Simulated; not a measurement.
```
CELL_PARAMETERS angstrom
      7.82444     0.00269     0.04493
      0.00013     7.81577    -0.37133
     -0.17886     0.27577    28.14606
ATOMIC_POSITIONS crystal
  Ge 0.50993 0.40202 0.11785
  Ge 0.01265 0.93501 0.11384
  Si 0.52367 0.92335 0.11729
  Si 0.02518 0.43182 0.12011
  C  0.76517 0.19043 0.03685
  C  0.28585 0.86513 0.00867
  Si 0.34052 0.25429 0.05184
  Si 0.67101 0.64827 0.04515
  Si 0.75840 0.97487 0.06457
  Si 0.15986 0.49891 0.04509
  Si 0.27735 0.96611 0.07039
  Si 0.77845 0.38863 0.07510
  Ge 0.51897 0.46418 0.31435
  Ge 0.01769 0.94521 0.31538
  Si 0.52023 0.94578 0.31256
  Si 0.01166 0.45193 0.31345
  Si 0.51371 0.16717 0.17028
  Si 0.00909 0.69073 0.16464
  Si 0.51196 0.67548 0.16324
  Si 0.03281 0.18534 0.16745
  Ge 0.77369 0.18997 0.21592
  Ge 0.26186 0.68993 0.21407
  Si 0.27045 0.18541 0.21958
  Si 0.76152 0.68761 0.21310
  Si 0.76775 0.93926 0.26390
  Si 0.26225 0.44701 0.26551
  Si 0.26943 0.94060 0.26604
  Si 0.76846 0.45232 0.26368
  C  0.53925 0.46291 0.49239
  C  0.03306 0.06348 0.48982
  Si 0.48401 0.89986 0.49424
  Si 0.98665 0.30998 0.49262
  Si 0.51151 0.20392 0.35760
  Si 0.01090 0.69813 0.36466
  Si 0.52741 0.72100 0.36735
  Si 0.01613 0.21192 0.36270
  Ge 0.75406 0.19599 0.40886
  Ge 0.26315 0.71480 0.41361
  Si 0.27403 0.22873 0.40815
  Si 0.77739 0.71927 0.41851
  Si 0.79342 0.97930 0.47081
  Si 0.32405 0.46806 0.46292
  Si 0.23372 0.99477 0.45625
  Si 0.74341 0.45474 0.45874
  Ti 0.47077 0.93727 0.95567
  Ti 0.86380 0.13441 0.95864
  Ti 0.27670 0.34040 0.96093
  Ti 0.66285 0.53800 0.95571
  Ti 0.07450 0.73797 0.95946
  Ti 0.57023 0.21790 0.81444
  Ti 0.97132 0.41768 0.81542
  Ti 0.36933 0.61643 0.81425
  Ti 0.77067 0.81768 0.81447
  Ti 0.16971 0.01784 0.81523
  Si 0.46954 0.91460 0.79374
  Si 0.87071 0.11532 0.79374
  Si 0.26990 0.31410 0.79338
  Si 0.67092 0.51462 0.79376
  Si 0.07018 0.71468 0.79323
  Si 0.58055 0.24252 0.99525
  Si 0.96120 0.44122 0.98191
  Si 0.38984 0.64670 0.00932
  Si 0.76798 0.83264 0.98353
  Si 0.16819 0.04784 0.98059
  Si 0.37053 0.12825 0.88776
  Si 0.76928 0.32676 0.88707
  Si 0.17081 0.52830 0.88858
  Si 0.57002 0.72641 0.88627
  Si 0.97132 0.92620 0.88772
  Si 0.67152 0.02837 0.88625
  Si 0.07015 0.22804 0.88822
  Si 0.46849 0.42768 0.88674
  Si 0.87037 0.62808 0.88711
  Si 0.27126 0.82665 0.88663
  Ti 0.37084 0.10385 0.71430
  Ti 0.77053 0.30376 0.71417
  Ti 0.17002 0.50392 0.71491
  Ti 0.57131 0.70411 0.71441
  Ti 0.96902 0.90339 0.71448
  Ti 0.67604 0.98108 0.56940
  Ti 0.07192 0.18444 0.57272
  Ti 0.47022 0.38480 0.57211
  Ti 0.87533 0.58925 0.57036
  Ti 0.27027 0.78175 0.57274
  Si 0.37047 0.08502 0.55371
  Si 0.76080 0.28065 0.55095
  Si 0.17900 0.48227 0.53780
  Si 0.56389 0.65659 0.53461
  Si 0.97787 0.89651 0.54029
  Si 0.67027 0.00706 0.73603
  Si 0.07001 0.20633 0.73542
  Si 0.47091 0.40685 0.73562
  Si 0.87026 0.60598 0.73556
  Si 0.27028 0.80714 0.73530
  Si 0.47073 0.89290 0.64156
  Si 0.86996 0.09500 0.64185
  Si 0.26996 0.29445 0.64301
  Si 0.67047 0.49524 0.64181
  Si 0.07095 0.69378 0.64173
  Si 0.56989 0.19386 0.64249
  Si 0.96904 0.39635 0.64153
  Si 0.37006 0.59374 0.64211
  Si 0.77209 0.79374 0.64125
  Si 0.17028 0.99281 0.64263
```

The first 44 atoms are the substrate (Si6Ge2), the rest the film (TiSi2-C49).

These are PBE (plane waves to 420 eV, PAW) values and carry that method's errors. Scalar-relativistic, without spin–orbit coupling; the runs are not spin-polarised; PBE gaps are too small against experiment. Its k-point mesh 4×4×1, Fermi–Dirac width 0.05 eV.

Describe the bonding at the interfaces and give the barriers.

A periodic stack without vacuum, C49 TiSi2 (0 1 0) on Si0.75Ge0.25, ordered (0 0 1), C on 2 of 4 substrate sites at each interface (film strained to the substrate, started from cuts of the bulks and a machine-learned relaxation; slabs Ge8Si32C4 and Ti20Si40, which can lie off the formulas): substrate slab Ge8Si32C4, film Ti20Si40, surface cells [[-1, 1], [-1, -1]] and [[1, 2], [-2, 1]], film strained by -2.2 and -1.4 %, outermost planes GeSi/GeSi and Si/Si as cut, which need not be the usual terminations and can put a slab off its formula.
- interface area = 61.2 Å²
- period = 28.13 Å
- heights between the nearest atoms of the two slabs at the two interfaces = 1.14 and -0.02 Å
- Si–Si contacts across the interfaces within 1.22 times the sum of covalent radii = 12, mean 2.41 Å
- Si–Ti contacts across the interfaces within 1.22 times the sum of covalent radii = 9, mean 2.84 Å
- C–Si contacts across the interfaces within 1.22 times the sum of covalent radii = 5, mean 1.92 Å
- C–Ti contacts across the interfaces within 1.22 times the sum of covalent radii = 5, mean 2.36 Å
- hole barrier (PBE) = 0.08 eV
- electron barrier (PBE) = 0.30 eV
